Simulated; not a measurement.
The (0001) surface of corundum in its 1x1 cell (cut with top plane Al, bottom plane Al), relaxed from an ideal cut (the real face may reconstruct), outermost plane spacing 0.49 Å in the ideal cut (one of several cuts of this face), with 2 Al a cell over the bulk's ratio

The numbers are results of PBE (plane waves to 420 eV, PAW), not measurements.

Model: 27-atom slab, Al12O15, 11.4 Å thick at the start, 6x6x1 mesh, Fermi-Dirac 0.025 eV, dipole correction, all atoms relaxed; held to the start's symmetry, so lower structures may exist; no spin (no spin-polarised run to compare, though such a face may carry moments), no spin-orbit, no U. The slab shows no gap on its mesh.

```
Item                                                                                         Value
-------------------------------------------------------------------  -----------------------------
ionisation potential (bulk valence edge below the top vacuum level)                        8.68 eV
energy released by relaxation                                                             0.099 eV
cost                                                                 around 3 core-minutes (rough)
```
